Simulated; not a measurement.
Consider AlFe in the CsCl type structure (space group Pm-3m, No. 221; a = 2.8747 Å; ferromagnetic).

(Cell as relaxed with PBE.)

Levels (PAW): PBE (420 eV, no spin-orbit coupling); PBEsol (420 eV, scalar-relativistic without spin-orbit coupling).

Each level relaxes its own structure.

```tsv
quantity	PBE	PBEsol
volume per atom	11.88 Å³	[?]
lattice parameter a	2.875 Å	[?]
band gap	zero	[?]
magnetic state	ferromagnetic	[?]
largest site moment	0.73 μB	[?]
```

Question: What does PBEsol give?

Answer: 
- volume per atom, PBEsol: 11.52 Å³
- lattice parameter a, PBEsol: 2.845 Å
- band gap, PBEsol: zero
- magnetic state, PBEsol: ferromagnetic
- largest site moment, PBEsol: 0.70 μB

PBE's volume per atom lies 0.36 Å³ above PBEsol's (3.1 %); PBE's lattice parameter a lies 0.0293 Å above PBEsol's (1.0 %); the two agree on the band gap and magnetic state. Neither level is exact; PBEsol is the comparison here, not a measurement.

The magnetic state is the one reached from the starting moments; the real material's order can differ, and small cells can't hold many antiferromagnetic ones. No phonon test of stability was made.
